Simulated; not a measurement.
Q: Name crystals whose resistivity at 300 K lies between 5.4 and 8.5 μΩ·cm and whose mean free path at 300 K lies between 10.8 and 16.9 nm, by PBEsol, DFPT electron-phonon coupling, linearised Boltzmann equation.

A: Many crystals can fit; among those computed here:
- PtAl$_{2}$ (Fm-3m): 6.8 μΩ·cm, 13.5 nm
- AuIn$_{2}$ (Fm-3m): 7.9 μΩ·cm, 15.5 nm
- LiZn (Fd-3m): 7.2 μΩ·cm, 12.2 nm
- TaRh$_{3}$ (Pm-3m): 8.1 μΩ·cm, 14.0 nm
- IrO2 (P4_2/mnm): 8.4 μΩ·cm, 16.3 nm

Metals; harmonic phonons alone scatter; means over directions. The mean free path is weighted by the current that each state carries. Halving the electron mesh moves these values by up to 8 %; q meshes are mostly untested. Some of the runs warned that the eigensolver left states short of its tolerance. Spin-orbit coupling is left out.

Formula and space group known from diffraction (Crystallography Open Database), not checked to be the room-temperature form: AuIn2 (Fm-3m), TaRh3 (Pm-3m). The missing spin-orbit coupling matters most for AuIn2 (Fm-3m), IrO2 (P4_2/mnm), PtAl2 (Fm-3m), TaRh3 (Pm-3m).
